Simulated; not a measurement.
Defect: Al vacancy in AlIr (Pm-3m), neutral cell. The step: Ir moves across to the other sublattice, leaving an antisite beside a new vacancy; the atom moves 2.23 Å along (-0.43, -0.43, 0.43) of the unit cell; from a vacant Al site with 8 nearest neighbours to a vacant Ir site with 8 nearest neighbours, Ir on the Al site 2.61 Å away; the moving atom starts with neighbours 4 Al at 2.58, 3 Al at 2.60; 6 Ir at 3.02 Å and ends with 3 Al at 2.66, 3 Al at 3.26; 3 Ir at 2.61, 3 Ir at 2.77, Ir at 2.94 Å. DFT values are from the program (plane-wave PAW, 420 eV unless said) in a cell of 54 host sites, spin-restricted, static, with no finite-size correction. Forms of the defect that were not tried may lie lower. For the PBE band: the saddle point's order was not checked, and it lies on a symmetry element of the cell, where a band can be held. The barriers are not converged with the k-point mesh, as the two PBE rows show, so r2SCAN is to be compared with PBE on the same 2×2×2 mesh only, and neither value there is a converged barrier.

| Level | Forward barrier (eV) | Cost of the band or of the saddle's single point |
|---|---|---|
| CHGNet universal potential (has no charge state), its own band | 0.97 | - |
| PBE, a 2×2×2 k-point mesh shifted by half a step, band relaxed | 2.75 | roughly 30 core-minutes |
| PBE, a 3×3×3 k-point mesh shifted by half a step, same geometries | 3.14 | roughly 6 core-minutes |
| r2SCAN at 500 eV, a 2×2×2 k-point mesh shifted by half a step, same geometries | [?] | roughly 4 core-minutes |

Task: What belongs in the gaps?

Result: 
- r2SCAN at 500 eV, a 2×2×2 k-point mesh shifted by half a step, same geometries, Forward barrier (eV): 3.00

The program is an electronic-structure code.
